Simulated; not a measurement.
Start from InAgTe2 in the chalcopyrite structure (space group I-42d, No. 122; a = 6.569 Å, c = 13.003 Å). Axes: x, y, z lie along a, b, c of the conventional cell.

All numbers come from DFT with PBE, PAW potentials and a 420 eV plane-wave cutoff, without spin-orbit coupling.

Strains are applied to the cell and any free atomic positions relax; under biaxial strain the out-of-plane vector relaxes too.

One change was made to it. Results:

The energy rises by 1.9 meV/atom; the pressure (mean of the normal stresses, compression positive) increases by 0.39 GPa (-0.01 GPa → 0.38 GPa).

Task: Which change produced these results?
A) uniaxial strain ε_yy = −5.48 %
B) uniaxial strain ε_xx = +1.55 %
C) biaxial strain +2.41 %, plane normal [001], relaxed out of plane
D) tensor shear ε_xy = +2.18 %
E) biaxial strain −1.49 %, plane normal [001], relaxed out of plane

Result: E, biaxial strain −1.49 %, plane normal [001], relaxed out of plane. For comparison, the pressure in the other runs: uniaxial strain ε_yy = −5.48 % gives 2.32 GPa; tensor shear ε_xy = +2.18 % gives -0.01 GPa; uniaxial strain ε_xx = +1.55 % gives -0.5 GPa; biaxial strain +2.41 %, plane normal [001], relaxed out of plane gives -0.6 GPa.

Whether these cells are dynamically stable was not tested. The final runs are not spin-polarised.
